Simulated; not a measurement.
```yaml
crystal:
  lattice:
    - [-0.01234, 2.37209, 2.39002]
    - [2.37209, -0.01234, 2.39002]
    - [2.35975, 2.35975, 0.00000]
  atoms:
    - { symbol: B, position: [0.99950, 0.99950, 0.00050] }
    - { symbol: As, position: [0.25050, 0.25050, 0.24950] }
```

These are PBE with spin-orbit coupling, rigid bands (plane waves, PAW) values and carry that method's errors. Condition of this run: uniaxial stress along [110] of 3.2 GPa (compression positive) (the target of the relaxation). Geometry: cell and atoms relaxed with PBEsol, then loaded as said.

Question: What conductivity effective mass do dilute electrons have at 300 K?

Answer: 0.37 (x), 0.37 (y), 0.23 (z) mₑ.

Question: Predict the hole conductivity mass (n e² τ/σ) at 300 K, by direction if it differs.

Answer: 0.31 (x), 0.31 (y), 0.32 (z) mₑ, from the diagonal components of σ along the cubic axes. The holes are far from isotropic, though: the stress gives σ a large positive xy component, so the principal axes in the plane are [110] and [1-10], and holes are much lighter along the stress axis [110] than along [1-10].

Question: And the band gap?

Answer: 1.03 eV at this level; semilocal functionals usually fall short of the measured gap.

Rigid bands, one relaxation time for all states, no polarons. Geometry: cell and atoms relaxed with PBEsol.
